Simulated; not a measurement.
A bare Ti wire along [0001], 10 atoms a period, relaxed period 4.386 Å, atoms relaxed at each strain.

```tsv
strain	energy (meV a period)	axial force (nN)
-0.015	+8.1	-0.41
+0.015	+8.4	+0.40
```

Computed with PBE (plane waves to 420 eV, PAW). Mesh 1×1×14. No spin polarisation, so a magnetic state wasn't tested. One-dimensional cell, images about 11 Å apart. An idealised model, cut from the bulk lattice. Only distortions within the start's symmetry and period were free. Buckling under compression is shut out by symmetry and the short period. Energies are free energies at a Fermi–Dirac width of 0.05 eV, from the unstrained cell.

Largest distance between nuclei across the axis 5.5 Å.

Problem. Work out the axial stiffness dF/dε in two ways, and what it means for a modulus.

Solution. From the forces: (+0.40 − (-0.41))/0.030 = 27.0 nN. From the energies: (E₊ + E₋)/(ε² c) = 0.0165 eV/(0.015² × 4.386 Å) = 16.72 eV/Å = 26.8 nN. The two agree to within 2 %. A modulus needs an area, which is a convention at this size: a disc as wide as the nuclei (5.5 Å) gives 114 GPa, one 2.5 Å wider 54 GPa.
